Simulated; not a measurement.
A 55-atom cell of C interstitial in bcc W, charge 0, off equilibrium (a step of a relaxation). All values below come from PBE, PAW (plane waves to 420 eV). 4×4×4 shifted k-points, no spin polarisation. The relaxation began from host sites. No random moves were made, so the site's symmetry is held. Other starts of this defect can end lower.

```
55
Lattice="9.553 0.000 0.000 0.000 9.553 0.000 0.000 0.000 9.553" Properties=species:S:1:pos:R:3 pbc="T T T"
W      0.041     0.041     0.000
W      1.592     1.592     1.917
W     -0.055    -0.055     3.240
W      1.592     1.592     4.776
W     -0.055    -0.055     6.312
W      1.592     1.592     7.636
W      0.041     3.143     0.000
W      1.592     4.801     1.623
W     -0.055     3.239     3.240
W      1.592     4.832     4.776
W     -0.055     3.239     6.312
W      1.592     4.801     7.930
W      0.014     6.369     0.000
W      1.592     7.936     1.623
W     -0.030     6.369     3.171
W      1.592     7.905     4.776
W     -0.030     6.369     6.382
W      1.592     7.936     7.930
W      3.143     0.041     0.000
W      4.801     1.592     1.623
W      3.239    -0.055     3.240
W      4.832     1.592     4.776
W      3.239    -0.055     6.312
W      4.801     1.592     7.930
W      3.143     3.143     0.000
W      4.777     4.777     1.563
W      3.239     3.239     3.240
W      4.831     4.831     4.776
W      3.239     3.239     6.312
W      4.777     4.777     7.989
W      3.170     6.369     0.000
W      4.777     7.961     1.563
W      3.214     6.369     3.171
W      4.831     7.906     4.776
W      3.214     6.369     6.382
W      4.777     7.961     7.989
W      6.369     0.014     0.000
W      7.936     1.592     1.623
W      6.369    -0.030     3.171
W      7.905     1.592     4.776
W      6.369    -0.030     6.382
W      7.936     1.592     7.930
W      6.369     3.170     0.000
W      7.961     4.777     1.563
W      6.369     3.214     3.171
W      7.906     4.831     4.776
W      6.369     3.214     6.382
W      7.961     4.777     7.989
W      6.369     6.369     0.000
W      7.961     7.961     1.563
W      6.369     6.369     3.122
W      7.906     7.906     4.776
W      6.369     6.369     6.431
W      7.961     7.961     7.989
C      1.592     1.592     0.000
```

Q: Which atoms (counted from 1) feel the largest forces, and how much energy is released by the end of this relaxation?

A: 
| atom | Fx | Fy | Fz | size (eV/Å) |
|---|---|---|---|---|
| W2 | 0.00 | 0.00 | 1.50 | 1.50 |
| W6 | 0.00 | 0.00 | -1.50 | 1.50 |
| W28 | -0.54 | -0.54 | 0.00 | 0.77 |
| W34 | -0.54 | 0.54 | 0.00 | 0.77 |
| W46 | 0.54 | -0.54 | 0.00 | 0.77 |
| W52 | 0.54 | 0.54 | 0.00 | 0.77 |
Relaxation lowers the energy by 0.36 eV.
